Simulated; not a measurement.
This concerns the formation energy of ZnO (wurtzite, P6₃mc) from the elements. Reaction: Zn (hcp) + 1/2 O2 (gas) → ZnO (wurtzite). Negative: the products are lower in energy. The value is per atom of the solid.

ZnO (wurtzite, P6₃mc), 4 atoms in the cell, strained: lattice held at the given values, k-point mesh 11×11×6 on the run's own vectors.
```xyz
4
Lattice="3.2373 0.0000 0.0000 -1.6187 2.8036 0.0000 0.0000 0.0000 5.2221" Properties=species:S:1:pos:R:3 pbc="T T T"
Zn     1.6187     0.9345     2.6141
Zn     0.0000     1.8691     0.0031
O      1.6187     0.9345     4.5940
O      0.0000     1.8691     1.9829
```

Zn (hcp, P6₃/mmc), 2 atoms in the cell, k-point mesh 30×30×12 on the run's own vectors. Conventional cell: a = 2.6474 Å, b = 2.6474 Å, c = 5.0189 Å, α = 90.00°, β = 90.00°, γ = 120.00°.

An isolated O2 molecule (triplet) in a box of 11 × 11 × 13 Å.

Plane-wave PAW calculations with the program, its default PAW set, cutoff 420 eV. The structures are at rest with PBE, within the held lattices; other levels are single points on them. HSE06 runs on coarser k-point meshes, mended by the PBE difference between the two meshes. Some cells are metallic or hold partly filled levels, where a hybrid on a coarse mesh is less sure. Neutral cells; Fermi-Dirac smearing of at most 0.10 eV in the solids, energies taken to zero width. The lattices are those relaxed with PBE or held as stated, so at other levels the solids can be strained, which adds to the spread. A dispersion term (D3(BJ), or D4 for r2SCAN) was computed beside these levels and is taken off wherever the name lacks it. Static lattices, no vibrational contributions.

Problem. Predict the value from PBE.

Solution. -1.42 eV/atom, for Zn (hcp) + 1/2 O2 (gas) → ZnO (wurtzite).

Problem. What do the other levels give, and how wide is the spread?

Solution. 
```tsv
Functional	value (eV/atom)	less PBE
HSE06	-1.55	-0.13
```

The levels span 0.13 eV/atom, from HSE06 (-1.55) to PBE (-1.42).
